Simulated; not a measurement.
Results of r²SCAN+rVV10 (PAW) for tetragonal perovskite PbTiO3.

Settings: plane-wave cutoff 560 eV, 10×10×8 k mesh (along the axes of the cell as run), Fermi–Dirac smearing 0.01 eV, no spin polarisation, scalar-relativistic PAW data made under PBE.

Cell (relaxed at this level):

```cif
data_O3PbTi
_chemical_formula_sum 'Ti1 Pb1 O3'
_space_group_name_H-M_alt 'P4mm'
_space_group_IT_number 99
_space_group_name_Hall 'P 4 -2'
_cell_length_a 3.87503
_cell_length_b 3.87503
_cell_length_c 4.21184
_cell_angle_alpha 90.000
_cell_angle_beta 90.000
_cell_angle_gamma 90.000
loop_
_atom_site_label
_atom_site_type_symbol
_atom_site_symmetry_multiplicity
_atom_site_Wyckoff_symbol
_atom_site_fract_x
_atom_site_fract_y
_atom_site_fract_z
_atom_site_occupancy
Ti1 Ti 1 b 0.50000 0.50000 0.53219 1
Pb1 Pb 1 a 0.00000 0.00000 0.99348 1
O1 O 1 b 0.50000 0.50000 0.11333 1
O2 O 2 c 0.00000 0.50000 0.61750 1
```

Q: What does this level give for the bulk modulus, band gap, smallest direct gap on the k points sampled and direct gap at Γ?

A: 
* **bulk modulus**: 57.9 GPa
* **band gap**: 2.04 eV
* **smallest direct gap on the k points sampled**: 2.61 eV
* **direct gap at Γ**: 3.59 eV

Note: the bulk modulus comes from volumes at which shape and atoms were relaxed.

Spin–orbit coupling is not included; with these elements it can move the gap by several tenths of an eV or more.

The computed numbers hold no vibrational or temperature effects.
